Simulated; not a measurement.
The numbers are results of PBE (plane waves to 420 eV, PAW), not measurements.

Host crystal: wurtzite ZnO, with a band gap (PBE, scalar-relativistic without spin-orbit coupling).

Planar average of the electrostatic potential across the slab, in eV from the Fermi level, for Cl on the 1x1 (10-10) surface of wurtzite ZnO (cut with top plane O + Zn), one in a 2x1 cell, started at the site 'bridge Zn-Zn (span 3.3 Å)':

| z (Å) | V (eV) |
|---|---|
| 5.05 | 5.78 |
| 5.34 | 5.78 |
| 5.64 | 5.78 |
| 5.94 | 5.78 |
| 6.23 | 5.78 |
| 6.53 | 5.78 |
| 6.83 | 5.77 |
| 7.12 | 5.77 |
| 7.42 | 5.76 |
| 7.72 | 5.72 |
| 8.02 | 5.64 |
| 8.31 | 5.44 |
| 8.61 | 4.91 |
| 8.91 | 3.38 |
| 9.20 | -0.86 |
| 9.50 | -5.22 |
| 9.80 | -8.22 |
| 10.09 | -9.63 |
| 10.39 | -8.88 |
| 10.69 | -5.32 |
| 10.98 | -0.56 |
| 11.28 | 2.67 |
| 11.58 | 2.47 |
| 11.88 | -0.99 |
| 12.17 | -4.71 |
| 12.47 | -6.72 |
| 12.77 | -7.37 |
| 13.06 | -7.16 |
| 13.36 | -5.96 |
| 13.66 | -2.95 |
| 13.95 | 1.11 |
| 14.25 | 2.88 |
| 14.55 | 1.12 |
| 14.84 | -2.82 |
| 15.14 | -5.65 |
| 15.44 | -6.61 |
| 15.73 | -6.95 |
| 16.03 | -6.38 |
| 16.33 | -4.42 |
| 16.62 | -0.82 |
| 16.92 | 2.27 |
| 17.22 | 2.49 |
| 17.52 | -0.31 |
| 17.81 | -3.74 |
| 18.11 | -6.01 |
| 18.41 | -7.93 |
| 18.70 | -7.69 |
| 19.00 | -5.00 |
| 19.30 | -1.33 |
| 19.59 | 2.13 |
| 19.89 | 4.19 |
| 20.19 | 4.10 |
| 20.48 | 3.44 |
| 20.78 | 3.32 |
| 21.08 | 4.06 |
| 21.38 | 5.43 |
| 21.67 | 6.52 |
| 21.97 | 6.90 |
| 22.27 | 7.04 |
| 22.56 | 7.09 |
| 22.86 | 7.11 |
| 23.16 | 7.11 |
| 23.45 | 7.12 |
| 23.75 | 7.12 |
| 24.05 | 7.12 |
| 24.34 | 7.12 |
| 24.64 | 7.12 |
| 24.94 | 7.12 |
| 25.23 | 7.12 |

Set-up: 33 atoms, 9.4 Å thick at the start under the adsorbate (thin: gaps and levels are the slab's own); mesh 3x4x1; 0.01 eV smearing; dipole correction on; 16 atoms held, the rest relaxed; start symmetry kept, larger cells not searched; spin-polarised, ending with about 0.7 μB a cell, a value that depends on the mesh; orders that need a larger cell were not tried, no spin-orbit, no U, no dispersion correction. The slab shows no gap over 0.04 eV on its mesh. At the end it is bonded to 2 Zn. In PBE it is, or lies within 0.03 eV of, the lowest of the starts that converged.

Task: The surface cell has an area of 34.72 Å². What dipole along the normal does the step between the two vacuum levels imply?

Result: the top vacuum level lies 1.34 eV above the bottom one; p = −ε₀ A ΔV (ε₀ = 0.005526 e/(V·Å)) gives -0.26 e·Å a cell.
